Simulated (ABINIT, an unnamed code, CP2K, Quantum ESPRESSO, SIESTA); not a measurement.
# Code comparison for NbC (Fm-3m, 2 atoms in the cell)

Self-consistent single point.

```
NbC
1.0
    0.00000     2.22632     2.22632
    2.22632     0.00000     2.22632
    2.22632     2.22632     0.00000
Nb C
1 1
Direct
  0.00000   0.00000   0.00000
  0.50000   0.50000   0.50000
```

All programs got the same cell, k-point mesh and kind of occupations (in the unnamed code's words: kpoints.mp_grid.grid = 10 10 10; scf.occupations.method = gaussian; scf.occupations.width = 0.1 eV); potentials, basis and cutoffs are each program's usual ones.

```tsv
code	model	pressure (GPa)	k-points	cutoff
SIESTA	GGA PBE, numerical atomic orbitals DZP, PseudoDojo PBE standard norm-conserving potentials (rewritten from UPF to PSML)	8.80	560	grid 350 Ry
Quantum ESPRESSO	PBE, GBRV 1.5 ultrasoft (PBE) pseudopotentials	6.14	47	40 Ry
CP2K	PBE, GPW, DZVP-MOLOPT-PBE-GTH basis, GTH-PBE potentials (POTENTIAL_UZH)	9.64	504	grid 500 Ry
unnamed code	PBE, default PAW files	6.57	47	420 eV
ABINIT	PBE, PAW (JTH v2.0 PBE PAW)	6.02	47	571 eV
```

The spread over the programs that give each value: pressure within 3.62 GPa.

The starting cell comes from a database of computed structures (which also holds hypothetical and non-ambient phases and stackings), without a prior relaxation at this level. Its lattice was rescaled by a random factor within 2.5 % of one. On the unnamed code's run: Spin polarisation is off. In the base run, with a pressure of about 7 GPa the cell is away from its equilibrium volume at this level.

Why do the programs differ, and what cannot be compared?

Differences of this kind can come from the potentials, where these differ, and from what each basis and cutoff leave unconverged. The zero of total energies and Fermi levels follows the potentials and each program's conventions, so they are not compared here. SIESTA and CP2K use small atom-centred bases, whose incompleteness enters pressures, forces and empty levels differently from a plane-wave cutoff. The unnamed code's pressure is given at a fixed set of plane waves, as the other plane-wave codes print theirs; with its correction for the finite basis it is 6.72 GPa (the shift shows how far the cutoff is from converged). The programs reduce the same mesh by symmetry to different extents, which changes the work and not the result. In the pressure, SIESTA (by 2.65) and CP2K (by 3.50) lie more than 1 GPa from the median of the plane-wave programs.

Left out of this page: GPAW, Elk and FLEUR (not drawn, or without a comparable value).

The unnamed code is a first-principles code.

Keys are those of the unnamed code.
